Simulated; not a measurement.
Migration barriers of vacancies in halides: PBE bands (plane waves to 420 eV, PAW, climbing-image NEB) beside HSE06 single points at the PBE geometries (a shift taken at Γ is added to the PBE value, only where PBE at Γ is within 0.06 eV of the mesh). Forward barriers of single hops from the lowest site run, static nuclei, no finite-size correction. The rows are a random draw from the bands that converged and passed our checks of state and shape. Saddle orders were checked for a part of the study's bands only and are not shown. Vacancies start on their lattice site; split forms were not set up. Charge states are imposed. Spin-orbit coupling is left out. The Pnnm cell of MgF2 is almost exactly the rutile structure, so its three F hops repeat those of rutile-type MgF2 and aren't independent evidence.

```json
[
 {"Defect": "F vacancy in MgF2 (Pnnm), charge +1", "Route": "a nearby F jumps into the vacancy", "Hop (Å), direction in the unit cell": "2.69 along (0.10, 0.47, 0.47)", "End over start, densest mesh run (eV)": "0.00", "Cell and PBE mesh": "72 sites, Γ", "HSE06 k-points": "same mesh", "PBE (eV)": "0.71"},
 {"Defect": "F vacancy in MgF2 (Pnnm), charge +1", "Route": "a nearby F jumps into the vacancy", "Hop (Å), direction in the unit cell": "3.02 along (0.00, 0.00, -0.98)", "End over start, densest mesh run (eV)": "0.00", "Cell and PBE mesh": "72 sites, Γ", "HSE06 k-points": "same mesh", "PBE (eV)": "1.17"},
 {"Defect": "Cs vacancy in CsCl (Pm-3m), charge -1", "Route": "a nearby Cs jumps into the vacancy", "Hop (Å), direction in the unit cell": "3.72 along (-0.88, 0.00, 0.00)", "End over start, densest mesh run (eV)": "0.00", "Cell and PBE mesh": "54 sites, Γ", "HSE06 k-points": "same mesh", "PBE (eV)": "0.30"},
 {"Defect": "F vacancy in MgF2 (Pnnm), charge +1", "Route": "a nearby F jumps into the vacancy", "Hop (Å), direction in the unit cell": "2.33 along (-0.35, 0.35, 0.00)", "End over start, densest mesh run (eV)": "0.00", "Cell and PBE mesh": "72 sites, Γ", "HSE06 k-points": "same mesh", "PBE (eV)": "0.53"},
 {"Defect": "Mg vacancy in rutile-type MgF2, charge -2", "Route": "a nearby Mg jumps into the vacancy", "Hop (Å), direction in the unit cell": "3.59 along (0.49, 0.49, -0.49)", "End over start, densest mesh run (eV)": "0.00", "Cell and PBE mesh": "72 sites, Γ", "HSE06 k-points": "same mesh", "PBE (eV)": "1.43"},
 {"Defect": "F vacancy in rutile-type MgF2, charge +1", "Route": "a nearby F jumps into the vacancy", "Hop (Å), direction in the unit cell": "2.33 along (-0.35, -0.35, 0.00)", "End over start, densest mesh run (eV)": "0.00", "Cell and PBE mesh": "72 sites, Γ", "HSE06 k-points": "same mesh", "PBE (eV)": "0.53"},
 {"Defect": "F vacancy in rutile-type MgF2, charge +1", "Route": "a nearby F jumps into the vacancy", "Hop (Å), direction in the unit cell": "2.69 along (0.10, 0.47, -0.47)", "End over start, densest mesh run (eV)": "0.00", "Cell and PBE mesh": "72 sites, Γ", "HSE06 k-points": "same mesh", "PBE (eV)": "0.71"},
 {"Defect": "F vacancy in rutile-type MgF2, charge +1", "Route": "a nearby F jumps into the vacancy", "Hop (Å), direction in the unit cell": "3.03 along (0.00, 0.00, -0.98)", "End over start, densest mesh run (eV)": "0.00", "Cell and PBE mesh": "72 sites, Γ", "HSE06 k-points": "same mesh", "PBE (eV)": "1.17"}
]
```

**Question.** What does HSE06 give for each row, and how does it differ from PBE over these rows?

**Answer.** In the order of the rows: 0.75, 1.20, 0.29, 0.43, 1.43, 0.43, 0.75, 1.20 eV. Against PBE it lies higher in 0 of 8 rows and lower in 2 (differences over 0.07 eV). The mean difference is -0.01 eV (median +0.02) and the mean size 0.04 eV; the largest, -0.10 eV, is in row 4.
